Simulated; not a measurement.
**Ge2Sb2Te5, pressure series**

Take Ge$_{2}$Sb$_{2}$Te$_{5}$ (Kooi stacking, Te-Sb-Te-Ge-Te-Ge-Te-Sb-Te; space group P-3m1, No. 164; a = 4.2936 Å, c = 17.6359 Å) as the base.

Cell and atoms are relaxed at each pressure.

Computed with PBE (plane waves to 420 eV, PAW, no spin-orbit coupling), earlier PAW set.

```tsv
case	c/a ratio	lattice parameter a	band gap
base	4.107	4.294 Å	0.53 eV
pressure 0.9 GPa	4.022	4.271 Å	0.30 eV
pressure 2.1 GPa	3.988	4.240 Å	0.15 eV
pressure 4.5 GPa	3.973	4.182 Å	zero
pressure 9 GPa	3.999	4.084 Å	zero
pressure 15 GPa	4.095	3.961 Å	zero
pressure 22.5 GPa	4.475	3.744 Å	zero
pressure 30 GPa	4.590	3.646 Å	zero
```

The mesh was chosen for an insulator and is coarse for the gapless case. With Sb and Te present, leaving out spin-orbit coupling can change the band edges. Load acts through the strain it causes; cell and atoms are relaxed under it. Stability against distortions was not tested. Competing high-pressure phases and other layer orders were not computed. PBE has no dispersion correction here, which matters for the weakly bound Te–Te gap between the blocks and so for c/a at low pressure. The final runs are not spin-polarised. A zero or small gap of Ge2Sb2Te5 under pressure 0.9 GPa, Ge2Sb2Te5 under pressure 2.1 GPa, Ge2Sb2Te5 under pressure 4.5 GPa and Ge2Sb2Te5 under pressure 9 GPa can be the functional's error rather than a property of the material.

The program is a code for electronic structure.
